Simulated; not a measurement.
Unnamed-code run on a (111) slab of HfO2 (cut from a parent of space group no. 225; 9 atoms in the cell): self-consistent single point.

Level of theory: PBE (plane waves, PAW; the unnamed code).

```
HfO2
1.0
    3.58133     0.00000     0.00000
    1.79066     3.10152     0.00000
    0.00000     0.00000    21.31030
Hf O
3 6
Cartesian
  3.58133   2.06768   7.73099
  0.00000   0.00000  10.65509
  1.79066   1.03384  13.57931
  1.79066   1.03384   7.00001
  0.00000   0.00000   8.46200
  3.58133   2.06768   9.92410
  1.79066   1.03384  11.38620
  0.00000   0.00000  12.84819
  3.58133   2.06768  14.31029
```

Reference input (self-consistent single point, DFT, PBE, plane waves, default PAW files): basis.ecutwfc = 420 eV; kpoints.mp_grid.grid = 7 7 1; hamiltonian.xc = pbe; hamiltonian.pseudopotentials = {kind: paw} (the program's default PAW files); scf.occupations.method = fermi_dirac; scf.occupations.width = 0.02 eV. This run's input differs from it in these lines:

Unnamed-code input:
```diff
@@ -19,3 +19,3 @@
   mp_grid:
-    grid: [7, 7, 1]
+    grid: [20, 20, 1]
 hamiltonian:
```

Log, with long lists cut:

```
SCF iter   1: F=—  HF=-50583.008239 eV  |F-HF|=—  |Δ(HF+E_count)|=         —  Δρ=2.86e-3  dr2=1.82e-2  ethr=1.77e-3  ⟨swp⟩=6.7  Hψ=11788  notcnv=0  defer=3
all-band conjugate gradients solve this SCF's bands
preconditioner: auto → Resta (q_TF=auto, 2.416 Å⁻¹)
SCF iter   2: F=—  HF=-50583.017420 eV  |F-HF|=—  |Δ(HF+E_count)|=   9.18e-3  Δρ=1.68e-3  dr2=3.96e-3  ethr=1.60e-5  ⟨swp⟩=3.0  Hψ=7233  notcnv=0  defer=176
   [... lines left out ...]
SCF iter   5: F=—  HF=-50583.017789 eV  |F-HF|=—  |Δ(HF+E_count)|=   3.12e-5  Δρ=9.38e-5  dr2=1.94e-5  ethr=1.12e-7  ⟨swp⟩=2.1  Hψ=5440  notcnv=0  defer=176
SCF iter   6: F=—  HF=-50583.018184 eV  |F-HF|=—  |Δ(HF+E_count)|=   3.95e-4  Δρ=3.36e-5  dr2=2.59e-6  ethr=1.70e-8  ⟨swp⟩=2.3  Hψ=5254  notcnv=0  defer=176
SCF iter   7: F=—  HF=-50583.018186 eV  |F-HF|=—  |Δ(HF+E_count)|=   2.36e-6  Δρ=1.39e-5  dr2=4.47e-7  ethr=2.27e-9  ⟨swp⟩=2.7  Hψ=6470  notcnv=0  defer=176
SCF iter   8: F=-50583.018186 eV  HF=-50583.018186 eV  |F-HF|=5.88e-8  |Δ(HF+E_count)|=   3.61e-7  Δρ=4.10e-6  dr2=3.28e-8  ethr=8.77e-11  ⟨swp⟩=13.8  Hψ=16214  notcnv=0
SCF 1 converged in 8 iterations: F = -50583.018186 eV  dr2 = 3.28e-8
Free energy (F): -50583.018186 eV
Internal energy: -50583.018186 eV  (E = F + TS)
E sigma→0 (E₀):  -50583.018186 eV
Fermi energy:    4.902154 eV
--- Forces (eV/Å), atoms counted from 1 ---
  atom   1  Hf    -0.00000000     0.00000000     0.77608863
  atom   2  Hf    -0.00000000     0.00000000     0.00000000
  atom   3  Hf     0.00000000    -0.00000000    -0.77608863
  atom   4  O      0.00000000     0.00000000    -0.78578408
  atom   5  O     -0.00000000     0.00000000     0.32022072
  atom   6  O     -0.00000000    -0.00000000    -0.43413931
  atom   7  O      0.00000000     0.00000000     0.43413931
  atom   8  O      0.00000000    -0.00000000    -0.32022072
  atom   9  O     -0.00000000     0.00000000     0.78578408
--- Stress (GPa, compression-positive) ---
       -3.137045       0.000000       0.000000
       -0.000000      -3.137045      -0.000000
        0.000000      -0.000000       0.295127
  P = ⅓ Tr σ = -1.9930 GPa (-19.930 kbar)
  The stress holds the Pulay correction. Without it, at fixed plane waves, as pw.x and ABINIT print it: P = -2.3595 GPa
```

The run converged in 8 iterations. Against the reference run the free energy hardly moves (within 1 meV/atom), the largest force stays at 0.786 eV/Å and the gap on the mesh goes from 4.257 to 4.220 eV.

The starting cell has typed, rounded lattice constants, without a prior relaxation at this level. The slab is cut from that crystal, and its faces are unrelaxed. Its lattice was rescaled by up to half a per cent. Spin-orbit coupling is off. Spin polarisation is off, though cut faces can carry moments; a gap of a slab can lie between surface states.
